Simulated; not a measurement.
zinc blende ZnSe: quasi-harmonic values at 300 K, zero-point motion included, from the program (plane waves, PAW) with several functionals, beside measured values. Phonon and k meshes: LDA 5×5×5 / 10×10×10; PBEsol 5×5×5 / 10×10×10; PBE 5×5×5 / 10×10×10. Dynamical quadrupoles are not included in the interpolation of the phonons between the solved wave vectors. Misses against the measured value stand in brackets.

| quantity | LDA | PBEsol | PBE | measured |
|---|---|---|---|---|
| Grüneisen parameter | 0.82 (+9 %) | 0.84 (+12 %) | 0.95 (+27 %) | 0.75 |
| lattice constant a (Å) | 5.582 (-1.5 %) | 5.649 (-0.3 %) | 5.752 (+1.5 %) | 5.668 |

Static volumes: LDA 21.57, PBEsol 22.35, PBE 23.56 Å³/atom. The Grüneisen parameter rises with the volume in this order; LDA lies closest to the measured value, and PBE is high by 27 %. The lattice constant a rises with the volume in this order; PBEsol lies closest to the measured value, and PBE is high by 1.5 %.

These misses hold whatever the vibrational approximation and the meshes add; that part was not separated from the functional's. The source of the Grüneisen parameter states no temperature.

Measured values: Cormac Toher, Corey Oses, Jose J. Plata et al., Physical Review Materials (2017), arXiv:1611.05714; Martin Albrecht, Beate Paulus, Hermann Stoll, Physical review. B, Condensed matter (1997), arXiv:cond-mat/9706128.

The PAW data sets were generated under PBE and serve the other functionals too.

The program is a code for electronic structure.
